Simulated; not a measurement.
Structures of equal composition on the (111) surface of fcc Au: a pseudomorphic layer of Cu in the host's stacking; a pseudomorphic layer of Cu in the other hollow. The slabs share one bottom face, and each structure is named by its start. These are constructed structures in small cells; real faces may alloy, dewet or reconstruct in larger ones, and not all known structures of the face are among them. Six Au layers, about 12 Å thick without the Cu layer on top, Fermi-Dirac smearing of 0.1 eV. Bottom of the slabs: a bare face, its two planes held. Relaxed from the named starts with such symmetry as they have, on meshes of like density; energies extrapolated to zero smearing; no spin-orbit coupling, no U. Spin-polarised runs, if any, are marked in brackets, and their order is one that fits the cell; the others ran without spin.

Method: PBE (plane waves to 420 eV, PAW).

Question: Put the candidates in order of energy per 1x1 cell, lowest first, for PBE.

Answer: a pseudomorphic layer of Cu in the host's stacking (0.000 eV), a pseudomorphic layer of Cu in the other hollow (0.020 eV)
